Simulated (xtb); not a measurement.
xtb 6.7.1, GFN2-xTB: Cr(NH)(NtBu)(Br)(SH) (CC(C)(C)[N]=[Cr](=[NH])([SH])[Br]), 20 atoms. The geometry is a generated start, not checked to be a minimum at this level.

* **method**: GFN2-xTB
* **--acc**: 1 (default)
* **--etemp (K)**: 300 (default)
* **detailed input (--input)**: none: ANC optimiser, Lindh (1995) Hessian, microcycle=20, maxdispl=1.0, hlow=0.01 (default)
* **basis functions**: 65
* **valence electrons**: 56

```xyz
20

Cr    -1.9827     0.2483     0.7638
N     -2.8861    -0.9695     0.1506
H     -3.2688    -1.7853    -0.3160
N     -0.4122     0.4038     0.3182
C      0.7977     0.1556    -0.3165
C      0.7738     0.8795    -1.6796
C      1.9653     0.6743     0.5423
C      0.9300    -1.3652    -0.5307
H      1.6656     0.6322    -2.2470
H     -0.1105     0.5706    -2.2364
H      0.7311     1.9562    -1.5283
H      2.9107     0.4149     0.0744
H      1.9026     1.7546     0.6486
H      1.9209     0.2239     1.5323
H      1.8473    -1.5948    -1.0652
H      0.9390    -1.8690     0.4341
H      0.0744    -1.7232    -1.1012
Br    -3.0236     2.2385     0.3459
S     -1.8004    -0.1254     2.9916
H     -2.9740    -0.7199     3.2192
```

Charge 0 and multiplicity 1 are set for this test and not shown to be the ground state.

The structure is relaxed from this start with --opt LEVEL for the levels crude, sloppy, loose, lax, normal, tight, vtight, extreme, once each. Up to the end of the extreme run atoms move by at most 0.26 Å along an axis.

Task: Which level is enough to come within 5 meV of the tightest end point?

Result: lax: 8 cycles against 94, ending 1.3 meV above.

| level | cycles | energy above the extreme run (meV) | gradient norm (eV/Å) |
|---|---|---|---|
| crude | 1 | 7.4 | 0.15 |
| sloppy | 1 | 7.4 | 0.15 |
| loose | 1 | 7.4 | 0.15 |
| lax | 8 | 1.3 | 0.053 |
| normal | 9 | 1.2 | 0.046 |
| tight | 13 | 1.0 | 0.011 |
| vtight | 44 | 0.52 | 0.0035 |
| extreme | 94 | — | 0.0028 |
